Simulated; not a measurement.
Starting geometry of a relaxation of a model of amorphous Ge12Sb12Te28C4, as a machine-learned potential (CHGNet) left it. It is a model cell: composition and starting density were chosen by hand, and all elements were melted together.

```
CGe3Sb3Te7
1.0
   12.05226     0.00000     0.00000
    0.00000    12.05226     0.00000
    0.00000     0.00000    12.05226
Ge Sb Te C
12 12 28 4
Direct
  0.64928   0.77856   0.62100
  0.92671   0.79071   0.53480
  0.63352   0.15066   0.33591
  0.80747   0.71985   0.79898
  0.95752   0.41352   0.61820
  0.86082   0.78086   0.12921
  0.44441   0.46746   0.76809
  0.09193   0.03497   0.53655
  0.64861   0.37116   0.02171
  0.86263   0.97266   0.65815
  0.90858   0.17639   0.04991
  0.09417   0.71319   0.80651
  0.77507   0.57163   0.07611
  0.08587   0.46427   0.08624
  0.39051   0.26126   0.51783
  0.31893   0.60573   0.36734
  0.31712   0.74359   0.04207
  0.84982   0.03878   0.37643
  0.61379   0.85945   0.16503
  0.26057   0.13083   0.09225
  0.61713   0.10085   0.79774
  0.66237   0.58532   0.36715
  0.63568   0.09482   0.11819
  0.33827   0.80632   0.67215
  0.60834   0.83565   0.41088
  0.33890   0.01790   0.55459
  0.62147   0.56521   0.88587
  0.27185   0.56361   0.87877
  0.07750   0.70875   0.10812
  0.30544   0.13770   0.32627
  0.99732   0.23850   0.46766
  0.12288   0.70546   0.57793
  0.99418   0.02244   0.18474
  0.25942   0.81387   0.27534
  0.41723   0.22810   0.80019
  0.54101   0.86718   0.80141
  0.69212   0.12154   0.55971
  0.55590   0.35582   0.35222
  0.09514   0.26560   0.94864
  0.48777   0.62608   0.18163
  0.22086   0.90534   0.87331
  0.43647   0.30822   0.04152
  0.88919   0.68049   0.35278
  0.19649   0.36436   0.59490
  0.94723   0.53988   0.82823
  0.75688   0.49072   0.57182
  0.18792   0.41616   0.29225
  0.83845   0.88823   0.93503
  0.85466   0.37702   0.17739
  0.44606   0.59679   0.57893
  0.77861   0.26177   0.86185
  0.05203   0.05578   0.75484
  0.49132   0.97907   0.10839
  0.94737   0.95697   0.51179
  0.80966   0.80710   0.65656
  0.39979   0.03073   0.09673
```

Method: PBE-D3(BJ), scalar-relativistic without spin-orbit coupling, PAW (unnamed code default set, large-core Te) (plane waves to 420 eV). Sampling: one k-point at (1/4, 1/4, 1/4); Fermi-Dirac width 0.05 eV; no spin polarisation. The cell may change its volume, not its shape.

Bonds are counted up to Ge-Ge 2.85 Å, Ge-Sb 2.96 Å, Ge-Te 3.18 Å, Ge-C 2.34 Å, Sb-Sb 3.34 Å, Sb-Te 3.30 Å, Sb-C 2.58 Å, Te-Te 3.31 Å, Te-C 2.57 Å, C-C 1.82 Å.

### Question
What does the relaxation do?

### Answer
The energy falls by 171 meV/atom in 40 steps, and the largest force component goes from 1.11 to 0.021 eV/Å. Self-consistency was reached. The volume changes by -4.9 %, to 1665.3 Å³ (the energy change holds a step of up to some meV/atom where a fresh plane-wave basis is taken at the new cell). Stress components of up to 0.6 GPa stay. Mean coordination at one set of cut-offs (metal atoms count anions alone where O, N, F or Cl are present): Ge 4.08 to 4.00, Sb 4.17 to 3.92, Te 3.14 to 3.11, C 3.25 to 3.50.

### Question
Which 12 atoms move most, and how (Å, apart from the cell's own change and a common shift)?

### Answer

```
atom     dx     dy     dz
----  -----  -----  -----
Te50  -0.02   1.59  -1.36
Te41   0.76   1.32  -0.25
Te25   1.10   0.36  -0.60
Te44   0.95   0.61  -0.56
Te46  -0.97   0.57   0.48
Te47   0.59  -0.69  -0.77
Ge6    0.57   0.89   0.49
Te34  -0.96   0.49   0.42
Ge9   -0.42  -0.77   0.66
Sb19   0.25  -0.88  -0.56
Sb13  -0.54  -0.77   0.50
Ge5   -0.55   0.79  -0.42
```
